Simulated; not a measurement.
Cl on the 1x1 (001) surface of tetragonal MoSi2 (cut with top plane Si), one in a 1x1 cell, energies for each (10.3 Å²). Energies are against ½ Cl2(g), without zero-point or thermal terms; each row is named by its start.

Host crystal: tetragonal MoSi2, a metal or without a clear band gap (PBE).

All values below come from PBE (plane waves to 420 eV, PAW).

**Question.** Which site binds most strongly?
(A) top Si
(B) over Mo at depth 1.2 Å
(C) bridge Si-Si (span 3.2 Å)

**Answer.** A, top Si. Adsorption energies: top Si -1.93 eV; bridge Si-Si (span 3.2 Å) -1.25 eV; over Mo at depth 1.2 Å -1.05 eV.
